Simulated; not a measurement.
Short convergence ladders for TaS2 (P6_3/mmc, 6 atoms in the cell), in a hypothetical layered cell: the gap between layers is far wider than in real 2H-TaS2, and sulfur sits directly above sulfur across it

```yaml
crystal:
  lattice:
    - [3.32893, 0.00000, 0.00000]
    - [-1.66447, 2.88294, 0.00000]
    - [0.00000, 0.00000, 17.53271]
  atoms:
    - { symbol: Ta, position: [0.66667, 0.33333, 0.25000] }
    - { symbol: Ta, position: [0.33333, 0.66667, 0.75000] }
    - { symbol: S, position: [0.00000, 0.00000, 0.33811] }
    - { symbol: S, position: [0.00000, 0.00000, 0.66189] }
    - { symbol: S, position: [0.00000, 0.00000, 0.83811] }
    - { symbol: S, position: [0.00000, 0.00000, 0.16189] }
```

Base method: LDA (PW92), default PAW files made with PBE (plane waves).

Base settings: basis.ecutwfc = 420 eV; kpoints.mp_grid.grid = 11 11 2; hamiltonian.xc = lda; hamiltonian.pseudopotentials = {kind: paw} (the program's default PAW files); scf.occupations.method = gaussian; scf.occupations.width = 0.1 eV.

Core times come from one kind of shared machine, to one figure; runs under 30 s give none.

**Zone-centre phonons against the cutoff**

In this ladder: phonons.method = dfpt.

The mesh stays at the base's, so the ladder's end is converged at best in this setting alone.

Frequencies are those of the unrelaxed cell, without the LO-TO term of polar crystals.

Only quantities that move along the ladder and can be compared are tabulated.

```tsv
basis.ecutwfc	highest zone-centre frequency (cm⁻¹)	core time / last (rough)
210 eV	384.3	0.1
250 eV	388.8	0.1
295 eV	390.4	0.1
420 eV	389.8	0.3
630 eV	389.8	1
```

Coarsest basis.ecutwfc that holds the highest zone-centre frequency within 5 cm⁻¹ of the last step, with all finer ones: 250 eV, at about 0.1 of the last step's time; the step before is off by 5.5 cm⁻¹.

**Zone-centre phonons against the mesh**

In this ladder: phonons.method = dfpt.

Frequencies are those of the unrelaxed cell, without the LO-TO term of polar crystals.

Only quantities that move along the ladder and can be compared are tabulated.

| kpoints.mp_grid.grid | highest zone-centre frequency (cm⁻¹) |
|---|---|
| 3 3 1 | 397.0 |
| 5 5 1 | 389.3 |
| 7 7 2 | 391.2 |
| 17 17 3 | 388.1 |

Coarsest kpoints.mp_grid.grid that holds the highest zone-centre frequency within 5 cm⁻¹: not settled: the last two steps still differ by 3.1 cm⁻¹, over half the tolerance, so the ladder does not show it.

**The force threshold of a relaxation**

On TaS₂ (P3m1, 6 atoms in the cell): one Ta atom moved by 0.15 angstrom along c, with the cell held fixed. Across so wide a gap whole layers can drift under very small forces, so the late drop in energy may come from the stretched cell and needn't carry over to real 2H-TaS2.

In this ladder: relax = atoms.

The mesh stays at the base's, so the ladder's end is converged at best in this setting alone.

Only quantities that move along the ladder and can be compared are tabulated.

| relax.f_tol | free energy less the last step's (meV/atom) | largest force left (eV/Å) | relaxation steps | core time / last (rough) |
|---|---|---|---|---|
| 0.2 eV/Å | 10.67 | 0.0117 | 4 | 0.2 |
| 0.05 eV/Å | 10.67 | 0.0131 | 4 | 0.2 |
| 0.02 eV/Å | 10.67 | 0.0133 | 4 | – |
| 0.005 eV/Å | 0.00 | 0.0007 | 15 | 0.8 |
| 0.001 eV/Å | 0.00 | 0.0003 | 17 | 1 |

Coarsest relax.f_tol that holds the free energy within 1 meV/atom of the last step, with all finer ones: 0.005 eV/Å; the step before is off by 11 meV/atom.

Coarsest relax.f_tol that holds the largest force left within 0.01 eV/Å of the last step, with all finer ones: 0.005 eV/Å; the step before is off by 0.013 eV/Å.

Two neighbours can agree and both be off: 0.2 eV/Å and 0.05 eV/Å differ by 0.00 meV/atom in the free energy, yet lie about 11 meV/atom from the last step.

On the base run: the starting cell comes from a database of computed structures (which also holds hypothetical and non-ambient phases and stackings), without a prior relaxation at this level. Its lattice was rescaled by up to half a per cent. Spin polarisation is off.

Keys are those of the program.
